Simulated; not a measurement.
Start of a relaxation of (InP)7/(ZnTe)7 zinc blende (110) superlattice on ZnTe:

```yaml
crystal:
  lattice:
    - [4.36992, 0.00000, 0.00000]
    - [0.00000, 6.18000, 0.00000]
    - [0.00000, 0.00000, 29.66384]
  atoms:
    - { symbol: In, position: [0.00000, 0.00000, 0.00000] }
    - { symbol: P, position: [0.50000, 0.25000, 0.00000] }
    - { symbol: In, position: [0.50000, 0.50000, 0.06920] }
    - { symbol: P, position: [0.00000, 0.75000, 0.06920] }
    - { symbol: In, position: [0.00000, 0.00000, 0.13840] }
    - { symbol: P, position: [0.50000, 0.25000, 0.13840] }
    - { symbol: In, position: [0.50000, 0.50000, 0.20760] }
    - { symbol: P, position: [0.00000, 0.75000, 0.20760] }
    - { symbol: In, position: [0.00000, 0.00000, 0.27680] }
    - { symbol: P, position: [0.50000, 0.25000, 0.27680] }
    - { symbol: In, position: [0.50000, 0.50000, 0.34600] }
    - { symbol: P, position: [0.00000, 0.75000, 0.34600] }
    - { symbol: In, position: [0.00000, 0.00000, 0.41520] }
    - { symbol: P, position: [0.50000, 0.25000, 0.41520] }
    - { symbol: Zn, position: [0.50000, 0.50000, 0.48663] }
    - { symbol: Te, position: [0.00000, 0.75000, 0.48663] }
    - { symbol: Zn, position: [0.00000, 0.00000, 0.56028] }
    - { symbol: Te, position: [0.50000, 0.25000, 0.56028] }
    - { symbol: Zn, position: [0.50000, 0.50000, 0.63394] }
    - { symbol: Te, position: [0.00000, 0.75000, 0.63394] }
    - { symbol: Zn, position: [0.00000, 0.00000, 0.70760] }
    - { symbol: Te, position: [0.50000, 0.25000, 0.70760] }
    - { symbol: Zn, position: [0.50000, 0.50000, 0.78126] }
    - { symbol: Te, position: [0.00000, 0.75000, 0.78126] }
    - { symbol: Zn, position: [0.00000, 0.00000, 0.85491] }
    - { symbol: Te, position: [0.50000, 0.25000, 0.85491] }
    - { symbol: Zn, position: [0.50000, 0.50000, 0.92857] }
    - { symbol: Te, position: [0.00000, 0.75000, 0.92857] }
```

All values below come from PBE (plane waves to 420 eV, PAW). Scalar-relativistic, without spin–orbit coupling. Its k-point mesh 6×4×1, Fermi–Dirac width 0.01 eV.

Held fixed: cell quantities a, b, angles; free forces relaxed under 0.02 eV/Å.

### Question
What does it relax into, and how much energy is released?

### Answer
The energy falls by 0.885 eV, and the end has space group Pmm2, which the start had and the run cannot lower.

```yaml
crystal:
  lattice:
    - [4.36992, 0.00000, 0.00000]
    - [0.00000, 6.18000, 0.00000]
    - [0.00000, 0.00000, 29.73809]
  atoms:
    - { symbol: In, position: [0.00000, 0.02664, 0.00279] }
    - { symbol: P, position: [0.50000, 0.25972, 0.99800] }
    - { symbol: In, position: [0.50000, 0.51351, 0.06787] }
    - { symbol: P, position: [0.00000, 0.75561, 0.06934] }
    - { symbol: In, position: [0.00000, 0.01452, 0.13850] }
    - { symbol: P, position: [0.50000, 0.25757, 0.13792] }
    - { symbol: In, position: [0.50000, 0.51429, 0.20760] }
    - { symbol: P, position: [0.00000, 0.75689, 0.20760] }
    - { symbol: In, position: [0.00000, 0.01452, 0.27670] }
    - { symbol: P, position: [0.50000, 0.25757, 0.27728] }
    - { symbol: In, position: [0.50000, 0.51351, 0.34733] }
    - { symbol: P, position: [0.00000, 0.75561, 0.34586] }
    - { symbol: In, position: [0.00000, 0.02664, 0.41241] }
    - { symbol: P, position: [0.50000, 0.25972, 0.41720] }
    - { symbol: Zn, position: [0.50000, 0.47620, 0.48284] }
    - { symbol: Te, position: [0.00000, 0.73511, 0.48873] }
    - { symbol: Zn, position: [0.00000, 0.99126, 0.56158] }
    - { symbol: Te, position: [0.50000, 0.24179, 0.55974] }
    - { symbol: Zn, position: [0.50000, 0.48880, 0.63378] }
    - { symbol: Te, position: [0.00000, 0.73898, 0.63438] }
    - { symbol: Zn, position: [0.00000, 0.98981, 0.70760] }
    - { symbol: Te, position: [0.50000, 0.23960, 0.70760] }
    - { symbol: Zn, position: [0.50000, 0.48880, 0.78142] }
    - { symbol: Te, position: [0.00000, 0.73898, 0.78082] }
    - { symbol: Zn, position: [0.00000, 0.99126, 0.85362] }
    - { symbol: Te, position: [0.50000, 0.24179, 0.85546] }
    - { symbol: Zn, position: [0.50000, 0.47620, 0.93235] }
    - { symbol: Te, position: [0.00000, 0.73511, 0.92647] }
```
